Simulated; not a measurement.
Starting structure for Si on the 1x1 (110) surface of bcc Ta, one in a 2x2 cell, started at the site 'hollow Ta-Ta-Ta'.

```yaml
crystal:
  lattice:
    - [5.74873, 0.00000, 0.00000]
    - [-1.91624, 5.41995, 0.00000]
    - [0.00000, 0.00000, 26.50000]
  atoms:
    - { symbol: Ta, position: [0.25000, 0.25000, 0.37115] }
    - { symbol: Ta, position: [0.25000, 0.75000, 0.37115] }
    - { symbol: Ta, position: [0.75000, 0.25000, 0.37115] }
    - { symbol: Ta, position: [0.75000, 0.75000, 0.37115] }
    - { symbol: Ta, position: [0.00000, 0.00000, 0.45545] }
    - { symbol: Ta, position: [0.00000, 0.50000, 0.45545] }
    - { symbol: Ta, position: [0.50000, 0.00000, 0.45545] }
    - { symbol: Ta, position: [0.50000, 0.50000, 0.45545] }
    - { symbol: Ta, position: [0.25000, 0.25000, 0.54455] }
    - { symbol: Ta, position: [0.25000, 0.75000, 0.54455] }
    - { symbol: Ta, position: [0.75000, 0.25000, 0.54455] }
    - { symbol: Ta, position: [0.75000, 0.75000, 0.54455] }
    - { symbol: Ta, position: [0.00000, 0.00000, 0.62885] }
    - { symbol: Ta, position: [0.00000, 0.50000, 0.62885] }
    - { symbol: Ta, position: [0.50000, 0.00000, 0.62885] }
    - { symbol: Ta, position: [0.50000, 0.50000, 0.62885] }
    - { symbol: Si, position: [0.18750, 0.31250, 0.71488] }
```

Level of theory: PBE (plane waves to 420 eV, PAW).

Model: 17-atom slab, 6.8 Å thick at the start under the adsorbate (thin: gaps and levels are the slab's own), 5x5x1 mesh, Fermi-Dirac 0.1 eV, dipole correction, 8 atoms held, the rest relaxed; symmetry of the start imposed; no spin, no spin-orbit, no U, no dispersion correction. Held atoms (counted from 1): 1, 2, 3, 4, 5, 6, 7, 8.

Task: Which atoms move most when this structure relaxes, how far, and what energy is gained?

Result: the energy falls by 0.80 eV. At the end it is bonded to 4 Ta. In PBE it is, or lies within 0.03 eV of, the lowest of the starts that converged. Moves over a fifth of the largest (Å, atoms counted from 1):

```csv
atom,Δx,Δy,Δz
Si17,0.46,-0.32,-0.50
Ta15,-0.11,0.08,0.13
Ta14,0.08,-0.06,0.14
```

Path of the relaxation:

| step | E − E_final (eV) | largest force component (eV/Å) |
|---|---|---|
| 1 | 0.796 | 1.995 |
| 2 | 0.326 | 1.043 |
| 3 | 0.159 | 0.364 |
| 4 | 0.044 | 0.246 |
| 5 | 0.004 | 0.139 |
| 7 | 0.000 | 0.028 |
